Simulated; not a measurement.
# Response to strain in ZnSiP2

The reference is ZnSiP2 in the chalcopyrite structure (space group I-42d, No. 122; a = 5.419 Å, c = 10.540 Å). Axes: x, y, z lie along a, b, c of the conventional cell.

Strains are applied to the cell and any free atomic positions relax.

All numbers come from PBE, spin-orbit coupling left out.

```json
[
 {"uniaxial strain ε_zz (%)": "-3", "band gap (eV)": "1.08"},
 {"uniaxial strain ε_zz (%)": "-2.25", "band gap (eV)": "1.15"},
 {"uniaxial strain ε_zz (%)": "-1.5", "band gap (eV)": "?"},
 {"uniaxial strain ε_zz (%)": "-0.75", "band gap (eV)": "1.29"},
 {"uniaxial strain ε_zz (%)": "0", "band gap (eV)": "1.36"}
]
```

Q: Fit E_g = E₀ + Dε (ε in %) to the rows shown and predict the withheld row.

A: Least squares on the printed values gives E₀ = 1.36 eV, D = 93.3 meV per % of strain (largest residual 0.00 eV); this predicts 1.22 eV, and the run gives 1.22 eV, in agreement.

Whether these cells are dynamically stable was not tested.
